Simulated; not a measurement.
Cost and result by functional for the adsorption energy of H on the 1x1 (101) (indexed on the two-atom tetragonal cell) surface of TiAl (cut with top plane Al + Ti), one in a 2x1 cell, started at the site 'top Al', in the program (plane waves, PAW). Single points on the PBE structure, on one kind of machine; costs are rough ratios of the slab run's core time (references not counted) to the cheapest single point. r2SCAN's cost holds its higher cutoff (500 against 420 eV). The yardstick is r2SCAN, the highest level run here, not a measurement.

Model: 17-atom slab, 7.1 Å thick at the start under the adsorbate (thin: gaps and levels are the slab's own), 5x6x1 mesh, Fermi-Dirac 0.1 eV, dipole correction, 8 atoms held, the rest relaxed; start symmetry kept, larger cells not searched; no spin, no spin-orbit, no U, no dispersion correction. At the end it is bonded to Al + 2 Ti. In PBE it is, or lies within 0.03 eV of, the lowest of the starts that converged. These notes are the PBE run's. Adsorption energies are against ½ H2(g). A negative adsorption energy means that the adsorbate is more stable on the surface than in its reference.

```
functional                     relative cost  adsorption energy (eV)  less r2SCAN (eV)
-----------------------------  -------------  ----------------------  ----------------
RPBE                                       1                   -0.79              0.23
r2SCAN                                     2                   -1.02              0.00
PBE (the relaxed run's value)              –                   -0.91              0.11
```

Of the other levels, PBE lies closest to r2SCAN (0.11 eV) and RPBE furthest (0.23 eV). Differences are of unrounded values. Closeness to the yardstick is no proof of accuracy.

The program is a first-principles code.
